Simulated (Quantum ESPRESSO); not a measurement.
# Worked example: self-consistent single point of AgGaS₂ (I-42d, 8 atoms in the cell) in Quantum ESPRESSO

Method: PBE, PSlibrary PAW (PBE) pseudopotentials (plane waves; Quantum ESPRESSO).

Input as run:

```fortran
&CONTROL
  calculation = 'scf'
  prefix = 'AgGaS2'
  outdir = './work'
  pseudo_dir = './'
  tprnfor = .true.
  tstress = .true.
/
&SYSTEM
  ibrav = 0
  nat = 8
  ntyp = 3
  ecutwfc = 70
  ecutrho = 420
  occupations = 'smearing'
  smearing = 'gauss'
  degauss = 0.0036749
/
&ELECTRONS
  conv_thr = 1e-10
/
ATOMIC_SPECIES
Ga    69.7230  Ga.pbe-dn-kjpaw_psl.1.0.0.UPF
Ag   107.8682  Ag.pbe-n-kjpaw_psl.1.0.0.UPF
S     32.0600  S.pbe-n-kjpaw_psl.1.0.0.UPF
ATOMIC_POSITIONS {bohr}
Ga    0.0000000000    0.0000000000    9.7320895418
Ga    5.4424112389    0.0000000000    4.8660447709
Ag    0.0000000000    0.0000000000    0.0000000000
Ag    0.0000000000    5.4424112389    4.8660447709
S     2.2858127204    2.7212056195   12.1651119273
S     2.7212056195   -2.2858127204    7.2990671564
S     3.1565985186    2.7212056195    2.4330223855
S     2.7212056195    7.7282239593   -2.4330223855
K_POINTS {automatic}
6 6 6  0 0 0
CELL_PARAMETERS {bohr}
  -5.4424112389     5.4424112389     9.7320895418
   5.4424112389    -5.4424112389     9.7320895418
   5.4424112389     5.4424112389    -9.7320895418
```

Log, with long lists cut:

```
     file Ga.pbe-dn-kjpaw_psl.1.0.0.UPF: wavefunction(s)  4S renormalized
     file Ag.pbe-n-kjpaw_psl.1.0.0.UPF: wavefunction(s)  5S 5P renormalized
     file S.pbe-n-kjpaw_psl.1.0.0.UPF: wavefunction(s)  3S 3P renormalized
     Message from routine setup:
     using ibrav=0 with symmetry is DISCOURAGED, use correct ibrav instead
     G-vector sticks info
     --------------------
     sticks:   dense  smooth     PW     G-vecs:    dense   smooth      PW
     Sum        5013    3327   1023               167743    91219   15361

     bravais-lattice index     =            0
     lattice parameter (alat)  =      12.4078  a.u.
     unit-cell volume          =    1153.0517 (a.u.)^3
     number of atoms/cell      =            8
     number of atomic types    =            3
     number of electrons       =        72.00
     number of Kohn-Sham states=           43
     kinetic-energy cutoff     =      70.0000  Ry
     charge density cutoff     =     420.0000  Ry
     scf convergence threshold =      1.0E-10
     mixing beta               =       0.7000
     number of iterations used =            8  plain     mixing
     Exchange-correlation= SLA  PW   PBX  PBC
                           (   1   4   3   4   0   0   0)

     crystal axes: (cart. coord. in units of alat)
               a(1) = (  -0.438629   0.438629   0.784353 )
               a(2) = (   0.438629  -0.438629   0.784353 )
               a(3) = (   0.438629   0.438629  -0.784353 )

     reciprocal axes: (cart. coord. in units 2 pi/alat)
               b(1) = (  0.000000  1.139917  0.637468 )
               b(2) = (  1.139917  0.000000  0.637468 )
               b(3) = (  1.139917  1.139917  0.000000 )

     ./Ga.pbe-dn-kjpaw_psl.1.0.0.UPF
     Pseudo is Projector augmented-wave + core cor, Zval = 13.0
     Shape of augmentation charge: PSQ
     Using radial grid of 1205 points,  6 beta functions with:
     Q(r) pseudized with 0 coefficients

     ./Ag.pbe-n-kjpaw_psl.1.0.0.UPF
     Pseudo is Projector augmented-wave + core cor, Zval = 11.0
     Shape of augmentation charge: PSQ
     Using radial grid of 1237 points,  6 beta functions with:
     Q(r) pseudized with 0 coefficients

     ./S.pbe-n-kjpaw_psl.1.0.0.UPF
     Pseudo is Projector augmented-wave + core cor, Zval =  6.0
     Shape of augmentation charge: PSQ
     Using radial grid of 1151 points,  6 beta functions with:
     Q(r) pseudized with 0 coefficients

     atomic species   valence    mass     pseudopotential
     Ga               13.00    69.72300     Ga( 1.00)
     Ag               11.00   107.86820     Ag( 1.00)
     S                 6.00    32.06000     S ( 1.00)

      8 Sym. Ops. (no inversion) found ( 4 have fractional translation)

   Cartesian axes

     site n.     atom                  positions (alat units)
         1        Ga     tau(   1) = (   0.0000000   0.0000000   0.7843532  )
         2        Ga     tau(   2) = (   0.4386286   0.0000000   0.3921766  )
         3        Ag     tau(   3) = (   0.0000000   0.0000000   0.0000000  )
         4        Ag     tau(   4) = (   0.0000000   0.4386286   0.3921766  )
         5        S      tau(   5) = (   0.1842240   0.2193143   0.9804415  )
         6        S      tau(   6) = (   0.2193143  -0.1842240   0.5882649  )
         7        S      tau(   7) = (   0.2544046   0.2193143   0.1960883  )
         8        S      tau(   8) = (   0.2193143   0.6228526  -0.1960883  )

     number of k points=    30  Gaussian smearing, width (Ry)=  0.0037
                       cart. coord. in units 2pi/alat
        k(    1) = (   0.0000000   0.0000000   0.0000000), wk =   0.0092593
        k(    2) = (   0.1899861   0.1899861   0.0000000), wk =   0.0370370
        k(    3) = (   0.3799722   0.3799722   0.0000000), wk =   0.0370370
   [... 27 lines left out ...]

     Dense  grid:   167743 G-vectors     FFT dimensions: (  96,  96,  90)

     Smooth grid:    91219 G-vectors     FFT dimensions: (  72,  72,  72)

     Initial potential from superposition of free atoms

     starting charge      71.9934, renormalised to      72.0000

     Self-consistent Calculation

     iteration #  1     ecut=    70.00 Ry     beta= 0.70
     Davidson diagonalization with overlap
     ethr =  1.00E-02,  avg # of iterations =  5.0

     Threshold (ethr) on eigenvalues was too large:
     Diagonalizing with lowered threshold

     Davidson diagonalization with overlap
     ethr =  4.27E-04,  avg # of iterations =  7.0

     total energy              =   -1531.80228708 Ry
     estimated scf accuracy    <       0.26357427 Ry

     iteration #  2     ecut=    70.00 Ry     beta= 0.70
     Davidson diagonalization with overlap
     ethr =  3.66E-04,  avg # of iterations =  4.4

     total energy              =   -1531.88716394 Ry
     estimated scf accuracy    <       0.11090020 Ry

     iteration #  3     ecut=    70.00 Ry     beta= 0.70
     Davidson diagonalization with overlap
     ethr =  1.54E-04,  avg # of iterations =  3.5

     total energy              =   -1531.91894461 Ry
     estimated scf accuracy    <       0.00893096 Ry

   [... 7 blocks of this kind left out ...]

     iteration # 11     ecut=    70.00 Ry     beta= 0.70
     Davidson diagonalization with overlap
     ethr =  2.28E-11,  avg # of iterations =  9.2

     total energy              =   -1531.93536980 Ry
     estimated scf accuracy    <          5.9E-09 Ry

     iteration # 12     ecut=    70.00 Ry     beta= 0.70
     Davidson diagonalization with overlap
     ethr =  8.26E-12,  avg # of iterations =  2.6

     End of self-consistent calculation

          k = 0.0000 0.0000 0.0000 ( 11477 PWs)   bands (ev):

    -8.5290  -8.5253  -8.5253  -8.3241  -8.3057  -8.3057  -8.2372  -8.2305
    -8.2201  -8.2088  -7.4033  -5.6408  -5.6408  -5.5515  -1.0634   1.2728
     1.8395   1.9190   2.0865   2.0865   2.4604   2.6893   2.6893   2.9123
     3.2611   3.2611   3.5161   3.6614   4.1033   4.2258   4.6168   4.6168
     4.8193   6.1503   6.1503   6.4369   7.5667   9.2290   9.8721  11.1426
    11.4793  11.4793  12.1897

          k = 0.1900 0.1900 0.0000 ( 11429 PWs)   bands (ev):

    -8.5310  -8.5286  -8.5153  -8.3341  -8.3220  -8.3074  -8.2350  -8.2289
    -8.2205  -8.2100  -7.2610  -5.7730  -5.6890  -5.5714  -0.9188   0.8949
     1.8029   1.9094   2.0177   2.3211   2.6612   2.7751   2.8700   3.0475
     3.0577   3.3700   3.5856   3.7873   3.8715   4.0024   4.4691   4.9580
     5.1352   5.2576   6.0613   6.1708   8.4621   9.5946  10.5098  10.5810
    11.1916  11.6638  12.1144

   [... 28 blocks of this kind left out ...]

     the Fermi energy is     6.8001 ev

!    total energy              =   -1531.93536980 Ry
     estimated scf accuracy    <          5.3E-11 Ry
     smearing contrib. (-TS)   =      -0.00000000 Ry
     internal energy E=F+TS    =   -1531.93536980 Ry

     The total energy is F=E-TS. E is the sum of the following terms:
     one-electron contribution =    -274.94190072 Ry
     hartree contribution      =     204.41794693 Ry
     xc contribution           =    -141.78223945 Ry
     ewald contribution        =    -357.28917479 Ry
     one-center paw contrib.   =    -962.34000177 Ry

     convergence has been achieved in  12 iterations

     Forces acting on atoms (cartesian axes, Ry/au):

     atom    1 type  1   force =     0.00000000    0.00000000    0.00000000
     atom    2 type  1   force =     0.00000000    0.00000000    0.00000000
     atom    3 type  2   force =     0.00000000    0.00000000    0.00000000
     atom    4 type  2   force =     0.00000000   -0.00000000   -0.00000000
     atom    5 type  3   force =     0.01066090    0.00000000    0.00000000
     atom    6 type  3   force =    -0.00000000   -0.01066090    0.00000000
     atom    7 type  3   force =    -0.01066090    0.00000000    0.00000000
     atom    8 type  3   force =    -0.00000000    0.01066090    0.00000000

     Total force =     0.021322     Total SCF correction =     0.000002

          total   stress  (Ry/bohr**3)                   (kbar)     P=       26.33
   0.00017079   0.00000000  -0.00000000           25.12        0.00       -0.00
   0.00000000   0.00017079  -0.00000000            0.00       25.12       -0.00
   0.00000000   0.00000000   0.00019540            0.00        0.00       28.74

   JOB DONE.
```

The run converged in 12 iterations.

The starting cell has typed, rounded lattice constants, without a prior relaxation at this level.

Cost on one core of a shared machine: 893 s of wall time, to be taken as a rough figure.
